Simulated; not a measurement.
Base system: BP in the zinc blende structure (space group F-43m, No. 216).

```yaml
crystal:
  lattice:
    - [0.00000, 2.26010, 2.26010]
    - [2.26010, 0.00000, 2.26010]
    - [2.26010, 2.26010, 0.00000]
  atoms:
    - { symbol: P, position: [0.75000, 0.75000, 0.75000] }
    - { symbol: B, position: [0.00000, 0.00000, 0.00000] }
```

The other end (x = 1) is BAs in the zinc blende structure (space group F-43m, No. 216): 13.55 Å³/atom, gap 1.08 eV.

Calculations: PBEsol, without spin-orbit coupling.

Base values:

The valence-band top at Γ is 0.00, 0.00, 0.00 eV.

One thing is altered: As replaces 33.3 % of the P, ordered in a cell of 6 atoms (starting symmetry P3m1) and fully relaxed.

Starting cell:

```yaml
crystal:
  lattice:
    - [-2.30287, 0.00000, -2.30287]
    - [2.30287, -2.30287, 0.00000]
    - [-4.60574, -4.60574, 4.60574]
  atoms:
    - { symbol: P, position: [0.00000, 0.00000, 0.75000] }
    - { symbol: P, position: [0.33333, 0.66667, 0.41667] }
    - { symbol: As, position: [0.66667, 0.33333, 0.08333] }
    - { symbol: B, position: [0.00000, 0.00000, 0.00000] }
    - { symbol: B, position: [0.33333, 0.66667, 0.66667] }
    - { symbol: B, position: [0.66667, 0.33333, 0.33333] }
```

Q: Estimate the effect on the valence-band top at Γ.

A: The valence-band top at Γ (three highest levels, from the VBM) goes from 0.00, 0.00, 0.00 eV to 0.00, 0.00, -0.16 eV.

Q: Predict the new mixing energy.

A: The mixing energy amounts to +18 meV/atom.

These are small ordered cells, not random alloys; other orderings at the same x differ. Stability against distortions was not tested.
